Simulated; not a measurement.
Base system: SnSe in the rock salt structure (space group Fm-3m, No. 225; a = 6.019 Å). Axes: x, y, z lie along the cube axes.

Structures relaxed with r2SCAN (plane waves to 500 eV, PAW, no spin-orbit coupling), earlier PAW set.

Base:

Simulated powder pattern, Cu Kα1, λ = 1.54056 Å (kinematic, ideal powder, no thermal factors, no anomalous dispersion; the 8 strongest lines at most, above 2 %, up to 2θ = 90°):

| 2θ (°) | I/Imax (%) | hkl |
|---|---|---|
| 25.61 | 7.4 | (111) |
| 29.66 | 100 | (200) |
| 42.44 | 74 | (220) |
| 50.23 | 3.6 | (311) |
| 52.63 | 26 | (222) |
| 61.58 | 12 | (400) |
| 69.82 | 33 | (420) |
| 77.65 | 24 | (422) |

One thing is altered: uniaxial stress, 8 GPa compression along z; all other stress components relax to zero.

After the change:

Simulated powder pattern, Cu Kα1, λ = 1.54056 Å (kinematic, ideal powder, no thermal factors, no anomalous dispersion; the 8 strongest lines at most, above 2 %, up to 2θ = 90°):

```tsv
2θ (°)	I/Imax (%)	hkl
29.54	100	(200)
31.11	44	(002)
42.27	37	(220)
43.43	69	(202)
53.40	37	(222)
69.52	17	(420)
70.36	16	(402)
78.10	24	(422)
```

The indices refer to the base's conventional cell; one index is shown for lines that coincide. The space group is now I4/mmm (No. 139).

Load acts through the strain it causes; cell and atoms are relaxed under it. Beyond what the load breaks, stability against distortions was not tested.

The program is a first-principles code.
